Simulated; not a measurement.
Start of a relaxation of a bare LiF wire along [100], square section, 32 atoms a period:

```xyz
32
Lattice="17.5000 0.0000 0.0000 0.0000 17.5000 0.0000 0.0000 0.0000 4.0700" Properties=species:S:1:pos:R:3 pbc="T T T"
Li     5.6975     5.6975     0.0000
F      5.6975     5.6975     2.0350
F      5.6975     7.7325     0.0000
Li     5.6975     7.7325     2.0350
Li     5.6975     9.7675     0.0000
F      5.6975     9.7675     2.0350
F      5.6975    11.8025     0.0000
Li     5.6975    11.8025     2.0350
F      7.7325     5.6975     0.0000
Li     7.7325     5.6975     2.0350
Li     7.7325     7.7325     0.0000
F      7.7325     7.7325     2.0350
F      7.7325     9.7675     0.0000
Li     7.7325     9.7675     2.0350
Li     7.7325    11.8025     0.0000
F      7.7325    11.8025     2.0350
Li     9.7675     5.6975     0.0000
F      9.7675     5.6975     2.0350
F      9.7675     7.7325     0.0000
Li     9.7675     7.7325     2.0350
Li     9.7675     9.7675     0.0000
F      9.7675     9.7675     2.0350
F      9.7675    11.8025     0.0000
Li     9.7675    11.8025     2.0350
F     11.8025     5.6975     0.0000
Li    11.8025     5.6975     2.0350
Li    11.8025     7.7325     0.0000
F     11.8025     7.7325     2.0350
F     11.8025     9.7675     0.0000
Li    11.8025     9.7675     2.0350
Li    11.8025    11.8025     0.0000
F     11.8025    11.8025     2.0350
```

Level of theory: PBE (plane waves to 420 eV, PAW). Mesh 1×1×8. No spin polarisation. One-dimensional cell, images about 11 Å apart. An idealised model, cut from the bulk lattice. Fermi–Dirac width 0.02 eV. Atoms and the period are free.

**Question.** What does it relax into, and how much energy is released?

**Answer.** The free energy falls by 0.717 eV a period.

```xyz
32
Lattice="17.5000 0.0000 0.0000 0.0000 17.5000 0.0000 0.0000 0.0000 3.8555" Properties=species:S:1:pos:R:3 pbc="T T T"
Li     5.8187     5.8187     0.0000
F      5.7245     5.7245     1.9277
F      5.6503     7.7493     0.0000
Li     5.7111     7.7258     1.9277
Li     5.7111     9.7742     0.0000
F      5.6503     9.7507     1.9277
F      5.7245    11.7755     0.0000
Li     5.8187    11.6813     1.9277
F      7.7493     5.6503     0.0000
Li     7.7258     5.7111     1.9277
Li     7.7352     7.7352     0.0000
F      7.7375     7.7375     1.9277
F      7.7375     9.7625     0.0000
Li     7.7352     9.7648     1.9277
Li     7.7258    11.7889     0.0000
F      7.7493    11.8497     1.9277
Li     9.7742     5.7111     0.0000
F      9.7507     5.6503     1.9277
F      9.7625     7.7375     0.0000
Li     9.7648     7.7352     1.9277
Li     9.7648     9.7648     0.0000
F      9.7625     9.7625     1.9277
F      9.7507    11.8497     0.0000
Li     9.7742    11.7889     1.9277
F     11.7755     5.7245     0.0000
Li    11.6813     5.8187     1.9277
Li    11.7889     7.7258     0.0000
F     11.8497     7.7493     1.9277
F     11.8497     9.7507     0.0000
Li    11.7889     9.7742     1.9277
Li    11.6813    11.6813     0.0000
F     11.7755    11.7755     1.9277
```
